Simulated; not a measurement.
# How well does each level of theory give the equilibrium lattice constant a of α-quartz-type GeO2 (metastable phase)?

Reference value: 4.987 Å (measured, temperature not stated, not corrected to a static lattice; as tabulated in Saito and Ono (2011), arXiv:1008.4998).

| level (code) | value (Å) |
|---|---|
| LDA | 4.890 |
| PBE | [?] |
| rVV10 | 4.983 |
| r²SCAN | 4.988 |
| HSE06 | 5.063 |

### Question
Some entries are withheld; supply them.

### Answer

- PBE, value (Å): 5.092

Differences against the reference: LDA -1.95 %, PBE +2.11 %, rVV10 -0.08 %, r²SCAN +0.02 %, HSE06 +1.52 %.

The reference's temperature isn't stated, so close values are not ranked against it. Off by more than 1.25 %, or 1.75 % on the side where a correction would as a rule narrow the miss (bounds picked here): PBE (+2.11 %), LDA (-1.95 %), HSE06 (+1.52 %).

The reference isn't brought to a static lattice, while the calculations are for one, so the differences are not the levels' errors alone.  Cutoffs and k meshes differ between the levels. The program's density-functional and Hartree–Fock values are scalar-relativistic unless marked +SOC, with PAW data made under PBE.

Differences are worked out from the printed values.
